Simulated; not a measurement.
Data:

```
AlP
1.0
   -0.04557     2.69273     2.77771
    2.69273    -0.04557     2.77771
    2.64716     2.64716     0.00000
Al P
1 1
Cartesian
  0.00000   0.00000  -0.01436
  1.32358   1.32358   1.40322
```

Method: PBE with spin-orbit coupling, rigid bands (plane waves, PAW). Condition of this run: uniaxial stress along [110] of 4.2 GPa (compression positive) (the target of the relaxation). Geometry: cell and atoms relaxed with PBEsol, then loaded as said.

What conductivity effective mass do dilute holes have at 300 K?

0.37 (x), 0.37 (y), 0.68 (z) mₑ, from the diagonal of the conductivity tensor along the cubic axes. x and y aren't principal axes under this stress: holes are much lighter along [110] than along [1-10].

What conductivity effective mass do dilute electrons have at 300 K?

0.40 (x), 0.40 (y), 0.27 (z) mₑ.

And the band gap?

1.29 eV at this level; semilocal functionals usually fall short of the measured gap.

Rigid bands, one relaxation time for all states, no polarons. Geometry: cell and atoms relaxed with PBEsol.
